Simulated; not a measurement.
A 145-atom cell of H interstitial in TiSi2 (Cmcm), charge 0, off equilibrium (a step of a relaxation). These are PBE, PAW (plane waves to 420 eV) values and carry that method's errors. 3×3×4 shifted k-points, no spin polarisation. The relaxation began from host sites. No random moves were made, so the site's symmetry is held. Other starts of this defect can end lower.

```
145
Lattice="14.186 0.000 0.000 0.000 13.563 0.000 0.000 0.000 10.740" Properties=species:S:1:pos:R:3 pbc="T T T"
Ti     0.000     1.402     2.687
Ti     0.000    12.184     0.895
Ti     1.772     5.378     0.895
Ti     1.783     8.182     2.690
Si     0.000     3.383     0.895
Si     0.000     5.938     2.707
Si     0.000     7.473     0.895
Si     0.000    10.190     2.721
Si     1.777     0.813     0.895
Si     1.775     3.394     2.687
Si     1.818    10.185     0.895
Si     1.776    12.771     2.685
Ti     0.000     1.398     6.265
Ti     0.000    12.172     4.480
Ti     1.778     5.379     4.482
Ti     1.772     8.184     6.265
Si     0.000     3.387     4.476
Si     0.000     5.976     6.265
Si     0.000     7.579     4.473
Si     0.000    10.176     6.265
Si     1.775     0.809     4.477
Si     1.774     3.393     6.265
Si     1.786    10.169     4.486
Si     1.776    12.763     6.265
Ti     0.000     1.402     9.843
Ti     0.000    12.172     8.050
Ti     1.778     5.379     8.048
Ti     1.783     8.182     9.840
Si     0.000     3.387     8.054
Si     0.000     5.938     9.823
Si     0.000     7.579     8.057
Si     0.000    10.190     9.809
Si     1.775     0.809     8.053
Si     1.775     3.394     9.843
Si     1.786    10.169     8.044
Si     1.776    12.771     9.844
Ti     3.548     1.403     2.686
Ti     3.559    12.175     0.895
Ti     5.321     5.385     0.895
Ti     5.323     8.183     2.685
Si     3.550     3.389     0.895
Si     3.548     5.979     2.686
Si     3.553     7.585     0.895
Si     3.562    10.179     2.697
Si     5.321     0.803     0.895
Si     5.321     3.397     2.686
Si     5.319    10.169     0.895
Si     5.323    12.762     2.686
Ti     3.548     1.399     6.265
Ti     3.547    12.166     4.474
Ti     5.320     5.384     4.475
Ti     5.321     8.183     6.265
Si     3.548     3.387     4.475
Si     3.550     5.983     6.265
Si     3.547     7.588     4.475
Si     3.555    10.178     6.265
Si     5.321     0.806     4.475
Si     5.320     3.396     6.265
Si     5.326    10.169     4.477
Si     5.322    12.761     6.265
Ti     3.548     1.403     9.844
Ti     3.547    12.166     8.056
Ti     5.320     5.384     8.054
Ti     5.323     8.183     9.845
Si     3.548     3.387     8.055
Si     3.548     5.979     9.844
Si     3.547     7.588     8.055
Si     3.562    10.179     9.833
Si     5.321     0.806     8.055
Si     5.321     3.397     9.844
Si     5.326    10.169     8.053
Si     5.323    12.762     9.844
Ti     7.093     1.402     2.685
Ti     7.093    12.165     0.895
Ti     8.864     5.385     0.895
Ti     8.863     8.183     2.685
Si     7.093     3.389     0.895
Si     7.093     5.981     2.686
Si     7.093     7.586     0.895
Si     7.093    10.180     2.684
Si     8.865     0.803     0.895
Si     8.864     3.397     2.686
Si     8.867    10.169     0.895
Si     8.862    12.762     2.686
Ti     7.093     1.401     6.265
Ti     7.093    12.167     4.477
Ti     8.866     5.384     4.475
Ti     8.865     8.183     6.265
Si     7.093     3.389     4.475
Si     7.093     5.980     6.265
Si     7.093     7.586     4.475
Si     7.093    10.175     6.265
Si     8.865     0.806     4.475
Si     8.866     3.396     6.265
Si     8.860    10.169     4.477
Si     8.864    12.761     6.265
Ti     7.093     1.402     9.845
Ti     7.093    12.167     8.053
Ti     8.866     5.384     8.054
Ti     8.863     8.183     9.845
Si     7.093     3.389     8.055
Si     7.093     5.981     9.844
Si     7.093     7.586     8.055
Si     7.093    10.180     9.845
Si     8.865     0.806     8.055
Si     8.864     3.397     9.844
Si     8.860    10.169     8.053
Si     8.862    12.762     9.844
Ti    10.637     1.403     2.686
Ti    10.627    12.175     0.895
Ti    12.413     5.378     0.895
Ti    12.403     8.182     2.690
Si    10.636     3.389     0.895
Si    10.638     5.979     2.686
Si    10.632     7.585     0.895
Si    10.624    10.179     2.697
Si    12.408     0.813     0.895
Si    12.411     3.394     2.687
Si    12.368    10.185     0.895
Si    12.410    12.771     2.685
Ti    10.637     1.399     6.265
Ti    10.638    12.166     4.474
Ti    12.407     5.379     4.482
Ti    12.414     8.184     6.265
Si    10.637     3.387     4.475
Si    10.636     5.983     6.265
Si    10.639     7.588     4.475
Si    10.630    10.178     6.265
Si    12.411     0.809     4.477
Si    12.411     3.393     6.265
Si    12.399    10.169     4.486
Si    12.410    12.763     6.265
Ti    10.637     1.403     9.844
Ti    10.638    12.166     8.056
Ti    12.407     5.379     8.048
Ti    12.403     8.182     9.840
Si    10.637     3.387     8.055
Si    10.638     5.979     9.844
Si    10.639     7.588     8.055
Si    10.624    10.179     9.833
Si    12.411     0.809     8.053
Si    12.411     3.394     9.843
Si    12.399    10.169     8.044
Si    12.410    12.771     9.844
H      0.000     9.271     0.895
```

Task: Which atoms (counted from 1) feel the largest forces, and how much energy is released by the end of this relaxation?

Result: 
| atom | Fx | Fy | Fz | size (eV/Å) |
|---|---|---|---|---|
| H145 | 0.00 | -0.51 | 0.00 | 0.51 |
| Si11 | -0.09 | 0.12 | 0.00 | 0.15 |
| Si119 | 0.09 | 0.12 | 0.00 | 0.15 |
| Si32 | 0.00 | 0.11 | 0.09 | 0.14 |
| Si8 | 0.00 | 0.11 | -0.09 | 0.14 |
Relaxation lowers the energy by 0.26 eV.
